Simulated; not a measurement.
WS2 (P-3m1, No. 164, 12 atoms in the cell; start mp-1028441; a measured phase of this formula has another space group)

Level of theory: PBEsol (plane waves, PAW).

Numerical settings: plane-wave cutoff 520 eV, 12×12×1 k mesh (along the axes of the cell as run), Fermi–Dirac smearing 0.01 eV, no spin polarisation, scalar-relativistic PAW data made under PBE.

Cell (relaxed at this level):

WS₂ is taken in the trigonal space group P-3m1 (No. 164), Pearson symbol hP12. Conventional cell: a = 3.146 Å, b = 3.146 Å, c = 34.592 Å, α = 90.00°, β = 90.00°, γ = 120.00°. W1 on 2d sees 6 S at 2.399 Å (trigonal prismatic). W2 on 2d is coordinated by 6 S at 2.399 Å (trigonal prismatic). S1 on 2d has 3 W at 2.399 Å (trigonal pyramidal). S2 on 2d is surrounded by 3 W at 2.399 Å (trigonal pyramidal). S3 on 2d is coordinated by 3 W at 2.399 Å (trigonal pyramidal). S4 on 2d is coordinated by 3 W at 2.399 Å (trigonal pyramidal). (Neighbours: up to the widest gap in distance over summed covalent radii, below 1.35, at either atom; cation-cation and far metal-metal contacts left out.)

```yaml
band_gap: 1.24 eV (on the SCF k mesh)
direct gap at Γ: 2.52 eV
```

Note: the relaxation could not lower the start's symmetry, so the cell can be a saddle point above a distorted one; the cell holds a stack of four WS₂ layers with a wide empty gap between one stack and the next, so it models a four-layer film rather than bulk WS₂, and c is not a bulk lattice constant. The level has no dispersion term, so the layer spacing rests on weak binding.

Spin–orbit coupling is not included.

Computing time: roughly 5 core-minutes.

A start named mp-… is a Materials Project structure, which need not be a measured phase.
